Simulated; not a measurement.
Start of a relaxation of Ge/AlAs (001) superlattice on AlAs, mixed-cation interfaces in a 1x2 pattern:

```yaml
crystal:
  lattice:
    - [4.05122, 0.00000, 0.00000]
    - [0.00000, 8.10244, 0.00000]
    - [0.00000, 0.00000, 34.51588]
  atoms:
    - { symbol: Al, position: [0.00000, 0.00000, 0.00000] }
    - { symbol: Ge, position: [0.00000, 0.50000, 0.00000] }
    - { symbol: Ge, position: [0.50000, 0.00000, 0.04185] }
    - { symbol: Ge, position: [0.50000, 0.50000, 0.04185] }
    - { symbol: Ge, position: [0.50000, 0.25000, 0.08370] }
    - { symbol: Ge, position: [0.50000, 0.75000, 0.08370] }
    - { symbol: Ge, position: [0.00000, 0.25000, 0.12555] }
    - { symbol: Ge, position: [0.00000, 0.75000, 0.12555] }
    - { symbol: Ge, position: [0.00000, 0.00000, 0.16740] }
    - { symbol: Ge, position: [0.00000, 0.50000, 0.16740] }
    - { symbol: Ge, position: [0.50000, 0.00000, 0.20926] }
    - { symbol: Ge, position: [0.50000, 0.50000, 0.20926] }
    - { symbol: Ge, position: [0.50000, 0.25000, 0.25111] }
    - { symbol: Ge, position: [0.50000, 0.75000, 0.25111] }
    - { symbol: Ge, position: [0.00000, 0.25000, 0.29296] }
    - { symbol: Ge, position: [0.00000, 0.75000, 0.29296] }
    - { symbol: Ge, position: [0.00000, 0.00000, 0.33481] }
    - { symbol: Ge, position: [0.00000, 0.50000, 0.33481] }
    - { symbol: Ge, position: [0.50000, 0.00000, 0.37666] }
    - { symbol: Ge, position: [0.50000, 0.50000, 0.37666] }
    - { symbol: Ge, position: [0.50000, 0.25000, 0.41851] }
    - { symbol: Ge, position: [0.50000, 0.75000, 0.41851] }
    - { symbol: Ge, position: [0.00000, 0.25000, 0.46036] }
    - { symbol: Ge, position: [0.00000, 0.75000, 0.46036] }
    - { symbol: Al, position: [0.00000, 0.00000, 0.50222] }
    - { symbol: Ge, position: [0.00000, 0.50000, 0.50222] }
    - { symbol: As, position: [0.50000, 0.00000, 0.54370] }
    - { symbol: As, position: [0.50000, 0.50000, 0.54370] }
    - { symbol: Al, position: [0.50000, 0.25000, 0.58518] }
    - { symbol: Al, position: [0.50000, 0.75000, 0.58518] }
    - { symbol: As, position: [0.00000, 0.25000, 0.62666] }
    - { symbol: As, position: [0.00000, 0.75000, 0.62666] }
    - { symbol: Al, position: [0.00000, 0.00000, 0.66814] }
    - { symbol: Al, position: [0.00000, 0.50000, 0.66814] }
    - { symbol: As, position: [0.50000, 0.00000, 0.70963] }
    - { symbol: As, position: [0.50000, 0.50000, 0.70963] }
    - { symbol: Al, position: [0.50000, 0.25000, 0.75111] }
    - { symbol: Al, position: [0.50000, 0.75000, 0.75111] }
    - { symbol: As, position: [0.00000, 0.25000, 0.79259] }
    - { symbol: As, position: [0.00000, 0.75000, 0.79259] }
    - { symbol: Al, position: [0.00000, 0.00000, 0.83407] }
    - { symbol: Al, position: [0.00000, 0.50000, 0.83407] }
    - { symbol: As, position: [0.50000, 0.00000, 0.87555] }
    - { symbol: As, position: [0.50000, 0.50000, 0.87555] }
    - { symbol: Al, position: [0.50000, 0.25000, 0.91704] }
    - { symbol: Al, position: [0.50000, 0.75000, 0.91704] }
    - { symbol: As, position: [0.00000, 0.25000, 0.95852] }
    - { symbol: As, position: [0.00000, 0.75000, 0.95852] }
```

Level of theory: PBE (plane waves to 420 eV, PAW). Spin–orbit coupling is left out. Its k-point mesh 8×4×1, Fermi–Dirac width 0.01 eV.

Held fixed: cell quantities a, b, angles; free forces relaxed under 0.025 eV/Å.

### Question
What does it relax into, and how much energy is released?

### Answer
The energy falls by 0.168 eV, and the end has space group Pmm2, which the start had and the run cannot lower.

```yaml
crystal:
  lattice:
    - [4.05122, 0.00000, 0.00000]
    - [0.00000, 8.10244, 0.00000]
    - [0.00000, 0.00000, 34.56181]
  atoms:
    - { symbol: Al, position: [0.00000, 0.00000, 0.00218] }
    - { symbol: Ge, position: [0.00000, 0.50000, 0.00084] }
    - { symbol: Ge, position: [0.50000, 0.00000, 0.04152] }
    - { symbol: Ge, position: [0.50000, 0.50000, 0.04303] }
    - { symbol: Ge, position: [0.50000, 0.24518, 0.08388] }
    - { symbol: Ge, position: [0.50000, 0.75482, 0.08388] }
    - { symbol: Ge, position: [0.00000, 0.25267, 0.12578] }
    - { symbol: Ge, position: [0.00000, 0.74733, 0.12578] }
    - { symbol: Ge, position: [0.00000, 0.00000, 0.16691] }
    - { symbol: Ge, position: [0.00000, 0.50000, 0.16809] }
    - { symbol: Ge, position: [0.50000, 0.00000, 0.20886] }
    - { symbol: Ge, position: [0.50000, 0.50000, 0.20987] }
    - { symbol: Ge, position: [0.50000, 0.24853, 0.25114] }
    - { symbol: Ge, position: [0.50000, 0.75147, 0.25114] }
    - { symbol: Ge, position: [0.00000, 0.24838, 0.29295] }
    - { symbol: Ge, position: [0.00000, 0.75162, 0.29295] }
    - { symbol: Ge, position: [0.00000, 0.00000, 0.33541] }
    - { symbol: Ge, position: [0.00000, 0.50000, 0.33409] }
    - { symbol: Ge, position: [0.50000, 0.00000, 0.37739] }
    - { symbol: Ge, position: [0.50000, 0.50000, 0.37561] }
    - { symbol: Ge, position: [0.50000, 0.25424, 0.41832] }
    - { symbol: Ge, position: [0.50000, 0.74576, 0.41832] }
    - { symbol: Ge, position: [0.00000, 0.24236, 0.46008] }
    - { symbol: Ge, position: [0.00000, 0.75764, 0.46008] }
    - { symbol: Al, position: [0.00000, 0.00000, 0.50349] }
    - { symbol: Ge, position: [0.00000, 0.50000, 0.49831] }
    - { symbol: As, position: [0.50000, 0.00000, 0.54483] }
    - { symbol: As, position: [0.50000, 0.50000, 0.54302] }
    - { symbol: Al, position: [0.50000, 0.24899, 0.58528] }
    - { symbol: Al, position: [0.50000, 0.75101, 0.58528] }
    - { symbol: As, position: [0.00000, 0.25259, 0.62674] }
    - { symbol: As, position: [0.00000, 0.74741, 0.62674] }
    - { symbol: Al, position: [0.00000, 0.00000, 0.66760] }
    - { symbol: Al, position: [0.00000, 0.50000, 0.66874] }
    - { symbol: As, position: [0.50000, 0.00000, 0.70914] }
    - { symbol: As, position: [0.50000, 0.50000, 0.71013] }
    - { symbol: Al, position: [0.50000, 0.24863, 0.75103] }
    - { symbol: Al, position: [0.50000, 0.75137, 0.75103] }
    - { symbol: As, position: [0.00000, 0.24836, 0.79250] }
    - { symbol: As, position: [0.00000, 0.75164, 0.79250] }
    - { symbol: Al, position: [0.00000, 0.00000, 0.83454] }
    - { symbol: Al, position: [0.00000, 0.50000, 0.83327] }
    - { symbol: As, position: [0.50000, 0.00000, 0.87631] }
    - { symbol: As, position: [0.50000, 0.50000, 0.87452] }
    - { symbol: Al, position: [0.50000, 0.25394, 0.91679] }
    - { symbol: Al, position: [0.50000, 0.74606, 0.91679] }
    - { symbol: As, position: [0.00000, 0.24935, 0.95824] }
    - { symbol: As, position: [0.00000, 0.75065, 0.95824] }
```
